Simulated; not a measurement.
A bare Ir wire along [100], 45 atoms a period, relaxed period 3.821 Å, atoms relaxed at each strain.

| strain | energy (meV a period) | axial force (nN) |
|---|---|---|
| -0.015 | +162.9 | -9.19 |
| +0.015 | +157.7 | +8.78 |

Method: PBE (plane waves to 420 eV, PAW). Mesh 1×1×16. No spin polarisation, so a magnetic state wasn't tested. It repeats along c; a and b span vacuum. An idealised model, cut from the bulk lattice. It keeps the symmetry and period of its start, so it need not be a minimum against all distortions. Values not marked SOC lack spin–orbit coupling. Buckling under compression is shut out by symmetry and the short period. Energies are free energies at a Fermi–Dirac width of 0.05 eV, from the unstrained cell.

Largest distance between nuclei across the axis 13.6 Å.

### Question
Work out the axial stiffness dF/dε in two ways, and what it means for a modulus.

### Answer
From the forces: (+8.78 − (-9.19))/0.030 = 599 nN. From the energies: (E₊ + E₋)/(ε² c) = 0.3206 eV/(0.015² × 3.821 Å) = 372.9 eV/Å = 597 nN. The two agree to within 1 %. A modulus needs an area, which is a convention at this size: a disc as wide as the nuclei (13.6 Å) gives 412 GPa, one 2.5 Å wider 294 GPa.
